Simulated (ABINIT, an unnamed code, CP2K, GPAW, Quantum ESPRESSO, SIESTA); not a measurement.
One structure in several programs: HfBe₂ (P6/mmm, 3 atoms in the cell)

Self-consistent single point, at a second geometry (lattice scaled by 0.98). First geometry:

```
CELL_PARAMETERS angstrom
      3.77950     0.00000     0.00000
     -1.88975     3.27314     0.00000
      0.00000     0.00000     3.16996
ATOMIC_POSITIONS crystal
  Hf 0.00000 0.00000 0.00000
  Be 0.33333 0.66667 0.50000
  Be 0.66667 0.33333 0.50000
```

Shared settings, as the unnamed code writes them: kpoints.mp_grid.grid = 10 10 10; scf.occupations.method = gaussian; scf.occupations.width = 0.05 eV. Potentials and cutoffs stand in the table.

```csv
code,model,ΔF from the first geometry (meV/atom),pressure (GPa),cutoff
Quantum ESPRESSO,"LDA (PZ), GBRV 1.5 ultrasoft (LDA) pseudopotentials",-8.8,1.59,40 Ry
CP2K,"LDA (Pade form), GPW, DZVP-MOLOPT-SR-GTH basis, GTH-PADE potentials (GTH_POTENTIALS)",-24.0,-0.73,grid 600 Ry
ABINIT,"LDA (PW92), norm-conserving pseudopotentials (PseudoDojo nc-sr-04 LDA standard)",-13.7,1.22,44 Ha
unnamed code,"LDA (PW92), PAW files made with PBE",-11.6,1.69,default
SIESTA,"LDA PW92, numerical atomic orbitals DZP, PseudoDojo LDA standard norm-conserving potentials (rewritten from UPF to PSML)",-23.8,-0.48,grid 400 Ry
GPAW,"LDA (Perdew-Wang 92), GPAW PAW datasets LDA (gpaw-data 1.0.1)",-7.8,2.63,800 eV
```

For Quantum ESPRESSO (by 0.8 GPa) the energy change implies a higher mean pressure, against the two pressures, than for the other programs: a sign of finite-basis (Pulay) stress.

On the unnamed code's run: spin-orbit coupling is off.

The spread over the programs that give each value: ΔF from the first geometry within 16.2 meV/atom; pressure within 3.36 GPa.

CP2K and SIESTA use small atom-centred bases, whose incompleteness enters pressures, forces and empty levels differently from a plane-wave cutoff. The unnamed code's pressure is given at a fixed set of plane waves, as the other plane-wave codes print theirs. The same LDA comes in different parametrisations, which differ slightly. In the pressure, CP2K (by 2.37) and SIESTA (by 2.13) lie more than 1 GPa from the median of the plane-wave programs.

The starting cell comes from a database of computed structures (which also holds hypothetical and non-ambient phases and stackings), without a prior relaxation at this level. For this run, on top of that: lattice scaled by 0.98.

Left out of this page: Elk and FLEUR (not drawn, or without a comparable value).

Keys are those of the unnamed code.
